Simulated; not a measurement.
```xyz
2
Lattice="3.7336 0.0000 0.0000 0.0000 3.7336 0.0000 1.8668 -1.8668 2.8142" Properties=species:S:1:pos:R:3 pbc="T T T"
Zn     0.0000     0.0000     0.0000
S      3.7336     1.8668     1.4071
```

No spin polarisation.

Level of theory: PBE, no spin-orbit coupling. Γ-centred 10×10×10 mesh, Fermi–Dirac width 0.05 eV.

Question: Predict the gap character and pressure.

Answer: The gap character comes out as direct at Γ and the pressure (mean of the normal stresses, compression positive) comes out as 1.94 GPa.

The cells carry an imposed strain or load. No phonon test of stability was made. The cell was made from ZnS in the zinc blende structure (space group F-43m, No. 216) by this change: biaxial strain −3.00 %, plane normal [001], relaxed out of plane.
